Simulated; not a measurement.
KZnF3: biaxial strain +3.00 %, plane normal [001], relaxed out of plane

Consider KZnF3 in the cubic perovskite structure (space group Pm-3m, No. 221; a = 4.127 Å). Axes: x, y, z lie along the cube axes.

Modification: tensile biaxial strain of 3.00 % in the plane normal to [001], as in epitaxy on a mismatched substrate; the out-of-plane cell vector and the atoms relax.

Level of theory: PBE/PAW, spin-orbit coupling left out. k-mesh 8×8×8 (Γ-centred); smearing 0.05 eV (Fermi–Dirac).

```csv
quantity,base,changed,shift
space group,Pm-3m (No. 221),P4/mmm (No. 123),–
shortest interatomic distance,2.064 Å,2.018 Å,-0.0454 Å
energy relative to the base (free energy F),0 meV/atom,+8.9 meV/atom,+8.9 meV/atom
"pressure (mean of the normal stresses, compression positive)",0.01 GPa,-2.12 GPa,-2.13 GPa
band gap,3.71 eV,3.52 eV,-0.196 eV
gap character,–,"indirect, A → Γ",–
electron mass,0.44 mₑ (at Γ),0.44 mₑ (at Γ),–
hole mass,–,"0.61 mₑ out of plane, 2.0 mₑ in plane (at R)",–
out-of-plane strain,–,-2.20 %,–
ratio −ε⊥/ε∥,–,0.73,–
```

Final structure (turned so that z lies along the plane normal):

```xyz
5
Lattice="4.2513 0.0000 0.0000 0.0000 4.2513 0.0000 0.0000 0.0000 4.0368" Properties=species:S:1:pos:R:3 pbc="T T T"
K      0.0000     0.0000     0.0000
Zn     2.1256     2.1256     2.0184
F      2.1256     0.0000     2.0184
F      0.0000     2.1256     2.0184
F      2.1256     2.1256     0.0000
```

Masses are band curvatures over ±0.01 Å⁻¹ around the edge. No phonon test of stability was made. Many cubic perovskites are stable only at high temperature; tilts and polar distortions were not tested. k-point labels follow each cell's own Brillouin zone.
